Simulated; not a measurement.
A periodic model of amorphous Si₁₂Ga₁₂O₄₂: The frame is taken from the quench, at a set temperature of 300 K (mean kinetic temperature of the stretch 339 K), run with the CHGNet potential and a short-range wall. O atoms were pushed apart under 1.9 Å during the dynamics, to hinder bonds among them. The volume is set by the preparation, not predicted. It is a model cell: composition and starting density were chosen by hand, and all elements were melted together. The stretch lasted under a few ps.

```
Ga2O7Si2
1.0
    9.57707     0.00000     0.00000
    0.00000     9.57707     0.00000
    0.00000     0.00000     9.57707
Si Ga O
12 12 42
Direct
  0.79520   0.54553   0.92076
  0.02381   0.35093   0.85092
  0.41675   0.48145   0.45610
  0.53805   0.85138   0.00320
  0.68042   0.48866   0.65269
  0.33541   0.05555   0.18150
  0.05076   0.74808   0.81596
  0.89215   0.43594   0.32511
  0.09203   0.85250   0.23188
  0.38541   0.16443   0.74834
  0.14938   0.12540   0.67212
  0.31123   0.31839   0.00557
  0.80299   0.73686   0.17237
  0.97610   0.88875   0.55078
  0.60239   0.27914   0.32598
  0.87878   0.95501   0.96361
  0.54618   0.51485   0.13353
  0.58728   0.90798   0.67953
  0.72335   0.15469   0.59799
  0.27585   0.65648   0.04469
  0.10343   0.53954   0.55483
  0.79031   0.26179   0.07872
  0.65324   0.68657   0.44077
  0.56699   0.95860   0.37422
  0.70776   0.85499   0.02603
  0.65883   0.52959   0.82042
  0.76392   0.62314   0.58330
  0.05851   0.73479   0.64087
  0.28124   0.23489   0.62656
  0.06412   0.46840   0.73713
  0.68933   0.82345   0.30897
  0.78908   0.97862   0.63783
  0.91359   0.66515   0.88790
  0.42405   0.33033   0.37802
  0.01411   0.91094   0.83881
  0.52468   0.82417   0.52260
  0.91893   0.29912   0.21509
  0.75094   0.33085   0.65709
  0.17691   0.99567   0.19706
  0.50944   0.58097   0.32450
  0.14974   0.34723   0.96803
  0.01223   0.42391   0.43984
  0.53476   0.10553   0.67401
  0.72998   0.58163   0.07205
  0.72662   0.41331   0.38364
  0.18973   0.68091   0.87887
  0.36401   0.47330   0.05487
  0.96278   0.84767   0.10901
  0.43463   0.97846   0.06343
  0.41509   0.26949   0.87779
  0.31334   0.21285   0.13914
  0.51379   0.83424   0.83596
  0.41556   0.05051   0.33459
  0.47626   0.70482   0.07115
  0.01419   0.82888   0.37730
  0.89713   0.59577   0.27410
  0.67621   0.12147   0.41138
  0.52633   0.48945   0.58217
  0.87137   0.39462   0.93000
  0.60820   0.32368   0.13235
  0.19130   0.72079   0.19530
  0.08709   0.04389   0.54348
  0.02839   0.19742   0.77255
  0.80084   0.12189   0.96774
  0.26812   0.04180   0.78125
  0.27624   0.56670   0.49559
```

These are PBE, scalar-relativistic without spin-orbit coupling (plane waves to 420 eV, PAW) values and carry that method's errors. Sampling: the zone centre alone; Fermi-Dirac width 0.02 eV; no spin polarisation.

Q: What static pressure (without the ions' kinetic part) does the frame have on this sampling and cutoff?

A: 1.49 GPa

Q: Give the forces on the atoms.

A: 
```csv
atom,Fx,Fy,Fz
Si1,0.28,2.23,-1.01
Si2,2.03,0.33,-2.07
Si3,-0.50,0.41,-2.43
Si4,-0.95,-0.36,-0.87
Si5,0.29,-1.28,-0.37
Si6,0.08,-1.23,1.21
Si7,-0.14,-1.53,-0.08
Si8,-0.99,-1.22,-0.25
Si9,-0.15,-0.64,-0.98
Si10,0.09,-0.43,-1.52
Si11,0.99,0.46,1.28
Si12,-0.38,-0.25,0.71
Ga13,1.42,0.19,0.33
Ga14,-0.02,0.79,0.42
Ga15,-0.73,0.68,0.56
Ga16,-0.02,-0.06,0.44
Ga17,-0.50,0.89,0.64
Ga18,0.27,0.12,1.13
Ga19,0.05,1.15,0.29
Ga20,0.75,-0.09,-0.46
Ga21,-0.96,-0.30,1.46
Ga22,0.55,1.19,1.37
Ga23,-1.10,-1.28,-0.36
Ga24,0.65,-0.48,0.80
O25,0.12,0.41,0.25
O26,0.69,0.05,-0.30
O27,-0.26,0.00,-0.03
O28,-0.47,-0.41,0.26
O29,-0.24,0.31,0.44
O30,-0.47,-0.10,-0.17
O31,0.66,-0.25,-0.37
O32,-0.15,-1.30,-0.01
O33,-1.07,-0.53,-0.19
O34,-0.07,0.53,0.57
O35,-0.29,0.34,-0.41
O36,0.56,0.32,-0.70
O37,-0.74,0.98,0.08
O38,-0.16,0.53,0.20
O39,0.07,-0.14,0.12
O40,0.12,0.19,1.08
O41,-0.97,-0.16,-0.24
O42,0.33,-0.32,0.67
O43,-0.44,-0.15,0.79
O44,-1.06,-0.71,0.03
O45,1.24,0.16,-0.11
O46,0.77,0.34,0.51
O47,0.36,0.41,0.35
O48,-0.52,0.10,1.15
O49,0.86,-0.64,-0.07
O50,-0.03,-0.09,0.24
O51,0.13,1.70,-1.45
O52,0.39,0.56,-0.30
O53,-1.23,0.04,-1.59
O54,-0.49,0.40,-0.16
O55,-0.37,0.28,-0.29
O56,-0.45,1.32,-0.54
O57,0.10,-0.45,-0.45
O58,0.16,0.17,1.44
O59,1.16,-1.35,0.07
O60,0.30,-0.40,-0.33
O61,0.06,-0.10,0.62
O62,-0.52,-0.22,0.04
O63,-0.33,0.26,0.05
O64,-0.13,-0.98,-0.95
O65,-0.16,0.14,-0.15
O66,1.51,-0.56,-0.40
```
(forces in eV/Å)
